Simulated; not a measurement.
## HgTe, thickness series

Consider HgTe in the zinc blende structure (space group F-43m, No. 216; a = 6.651 Å). Axes: x, y, z lie along the cube axes.

Free-standing slabs (2 atom(s) a layer) normal to [110] with 15 Å of vacuum; in-plane cell held at bulk.

Levels (PAW): PBE (420 eV, no spin-orbit coupling); r2SCAN (500 eV, no spin-orbit coupling).

The base cell above is that of PBE; each level relaxes its own structures.

| case | band gap, PBE | band gap, r2SCAN |
|---|---|---|
| 1 layer | 1.21 eV | 1.48 eV |
| 2 layers | 1.26 eV | 1.55 eV |
| 3 layers | 0.72 eV | 1.00 eV |
| 4 layers | 0.67 eV | 0.98 eV |
| 5 layers | 0.36 eV | 0.62 eV |
| 6 layers | 0.28 eV | 0.61 eV |

PBE lies below r2SCAN in every row, by 0.26 eV to 0.33 eV. They put the cases in the same order.

Spin-orbit coupling, missing from the scalar runs, can matter with Hg and Te. Stability against distortions was not tested. The final runs are not spin-polarised. Bulk zinc blende HgTe is a zero-gap semimetal with inverted bands, so a gap that closes as the slab thickens is not in itself an error of the functional, though the size of a slab's gap depends on the functional.
